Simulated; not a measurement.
Where the default PAW files enter, the runs use the earlier of the program's two default sets.

Here is the system:

```xyz
9
Lattice="4.9166 0.0000 0.0000 0.0000 5.4316 0.0000 2.4583 0.0000 4.2579" Properties=species:S:1:pos:R:3 pbc="T T T"
Si     2.6117     3.6211     0.0000
Si     3.6107     0.0000     2.2618
Si     1.1524     1.8105     1.9961
O      1.6757     2.4561     0.6154
O      3.5457     4.2666     1.1435
O      2.1534     0.6455     2.4989
O      6.0040     2.9756     3.1144
O      4.6117     1.1650     1.7589
O      4.1340     4.7861     3.6424
```

Space group of this cell: P3_221. The cell is taken as given.

Level of theory: r2SCAN (plane waves, PAW).

The current runs along the normal of the first two printed vectors; no spin-orbit coupling. Scaled by the factor s: all lengths (ions clamped). Meshes 8×6×8 and 6×6 across the current in all rows.

```tsv
s	mean pressure (GPa)	slowest mid-gap decay constant κ (1/Å)
0.98	13.9	0.528
1.00	0.1	0.508
1.02	-10.5	?
```

### Question
Take the slope of the slowest mid-gap decay constant κ against ln s from the two given rows, extrapolate to s = 1.02, and say what the run there gives.

### Answer
Slope = (0.528 − 0.508) / ln 0.98 = -0.990 1/Å. The line gives 0.508 + (-0.990) × ln 1.02 = 0.488 1/Å. The run gives 0.489 1/Å, 0.001 1/Å over the line, 3 % of the predicted step.
